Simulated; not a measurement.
Starting geometry of a relaxation of a model of amorphous Ga24O39La2, as a machine-learned potential (CHGNet) left it. It is a model cell: composition and starting density were chosen by hand, and all elements were melted together.

```
Ga24La2O39
1.0
    9.39228     0.00000     0.00000
    0.00000     9.39228     0.00000
    0.00000     0.00000     9.39228
Ga O La
24 39 2
Cartesian
  1.17617   0.11851   3.68511
  3.94700   2.42960   1.89549
  8.32381   2.39985   8.29806
  1.86440   7.14496   1.84945
  2.02407   3.05588   9.22511
  8.85230   2.64696   1.74981
  7.30025   0.15413   6.48979
  6.50994   0.34723   0.48148
  6.06527   3.65337   0.44882
  1.48453   5.83356   8.02974
  6.51571   6.97356   1.43249
  1.88103   4.12352   3.11145
  1.82688   0.38839   7.06112
  8.99002   7.82935   9.10466
  3.71488   7.25778   6.30232
  4.39817   1.24309   7.78412
  4.25430   5.87930   0.16550
  7.58844   8.24520   3.93018
  7.80451   4.80365   3.46381
  4.35660   5.72238   3.73963
  3.02807   3.83106   6.09812
  0.10899   7.51316   6.18733
  4.42778   8.78160   3.10168
  0.10066   2.42654   5.05615
  7.00598   3.36951   2.11735
  6.82512   3.45852   8.11827
  4.65396   6.68734   1.92608
  4.36569   2.54715   6.40769
  3.94880   3.81715   3.27015
  2.36582   5.92413   3.13398
  0.32598   7.93496   1.32964
  6.12670   0.52901   7.84806
  7.59218   6.64252   2.92568
  7.16515   8.01730   9.34772
  2.53512   8.76171   2.65107
  9.05793   6.26598   7.92558
  5.09239   1.66297   0.48411
  2.57290   1.46082   8.43450
  4.12835   3.97422   0.38805
  9.35799   1.53854   3.27724
  2.13713   4.15841   7.71244
  6.22411   8.82090   2.24248
  7.55982   7.67038   6.07369
  4.37541   1.22431   3.26186
  8.58824   1.57846   6.67114
  2.40320   6.39536   0.16838
  3.53459   9.06563   6.91467
  8.08757   1.32829   0.47895
  3.99784   5.33353   5.66535
  6.12615   5.04402   4.38923
  0.03997   4.29490   2.58707
  0.35020   8.79552   7.63708
  2.10818   2.69685   1.69390
  6.29711   5.53102   0.21954
  8.08382   3.68007   5.04025
  1.60182   3.61455   4.91431
  4.50307   7.57689   4.54075
  0.07502   8.13970   4.36905
  1.84268   6.79118   6.44119
  0.15925   3.31026   9.35951
  6.88770   0.42218   4.70557
  4.66933   6.59825   7.83467
  1.47628   0.98996   5.34450
  6.54842   5.54022   6.93190
  5.81912   2.61460   4.48902
```

Computed with PBE, scalar-relativistic without spin-orbit coupling (plane waves to 420 eV, PAW). Sampling: the zone centre alone; Fermi-Dirac width 0.02 eV; no spin polarisation. The cell may change its shape at fixed volume.

Bonds are counted up to Ga-Ga 2.68 Å, Ga-O 2.34 Å, Ga-La 3.32 Å, O-O 1.58 Å, O-La 3.00 Å, La-La 3.96 Å. Two cations that share two anions don't count as bonded, nor two that share one unless they lie closer than Ga-Ga 2.61 Å, Ga-La 3.23 Å, La-La 3.85 Å.

### Question
What does the relaxation do?

### Answer
The energy falls by 17 meV/atom in 17 steps, and the largest force component goes from 0.31 to 0.018 eV/Å. The run converged. Stress components of up to 2.6 GPa stay. Mean coordination at one set of cut-offs (metal atoms count anions alone where O, N, F or Cl are present): Ga 4.62 to 4.46, O 3.21 to 3.08, La 7.00 to 6.50.

### Question
Which 12 atoms move most, and how (Å, apart from the cell's own change and a common shift)?

### Answer

| atom | dx | dy | dz |
|---|---|---|---|
| O54 | 0.49 | 0.03 | -0.03 |
| O42 | -0.37 | -0.16 | -0.21 |
| O37 | -0.33 | -0.25 | -0.06 |
| O29 | 0.33 | -0.03 | 0.15 |
| O60 | -0.19 | -0.27 | -0.13 |
| O53 | 0.15 | 0.32 | -0.02 |
| O39 | 0.34 | 0.01 | 0.01 |
| Ga3 | -0.26 | -0.17 | -0.12 |
| O48 | -0.32 | 0.00 | 0.04 |
| Ga5 | -0.30 | -0.10 | -0.06 |
| O45 | -0.22 | -0.13 | -0.20 |
| O27 | 0.11 | -0.29 | -0.01 |
